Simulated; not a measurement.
A computed series for LaNiO3: pressure series

Base system: LaNiO3 in the cubic perovskite structure (space group Pm-3m, No. 221; non-magnetic; a cell from a computed database, its experimental status unchecked).

```xyz
5
Lattice="3.7809 0.0000 0.0000 0.0000 3.7809 0.0000 0.0000 0.0000 3.7809" Properties=species:S:1:pos:R:3 pbc="T T T"
La     1.8904     1.8904     1.8904
Ni     0.0000     0.0000     0.0000
O      1.8904     0.0000     0.0000
O      0.0000     1.8904     0.0000
O      0.0000     0.0000     1.8904
```

Cell and atoms are relaxed at each pressure.

The values are results of PBEsol (plane waves to 420 eV, PAW, no SOC), not measurements.

```csv
P (GPa),V (Å³/atom)
-2.00,10.915
-1.00,10.861
0.29,10.794
0.69,10.774
1.50,10.732
3.00,10.659
5.00,10.565
7.50,10.454
10.00,10.349
```

Task: Fit a third-order Birch–Murnaghan equation of state.

Result: Least squares on P(V) = (3B₀/2)[(V₀/V)^(7/3) − (V₀/V)^(5/3)]·[1 + (3/4)(B₀′ − 4)((V₀/V)^(2/3) − 1)] gives V₀ = 10.81 Å³/atom, B₀ = 208 GPa and B₀′ = 4.5.

Load acts through the strain it causes; cell and atoms are relaxed under it. Stability against distortions was not tested. Competing high-pressure phases were not computed. Starting moments died away, wholly or in part, for the base; another magnetic solution may exist. No Hubbard U is applied and the magnetic state is the run's own (LaNiO3 not spin-polarised; LaNiO3 non-magnetic); small cells can't hold the antiferromagnetic order that many such compounds have, so gaps and moments can be off. The final runs are not spin-polarised. An odd electron count without spin: LaNiO3. Many cubic perovskites are stable only at high temperature; tilts and polar distortions were not tested.

The program is a code for electronic structure.
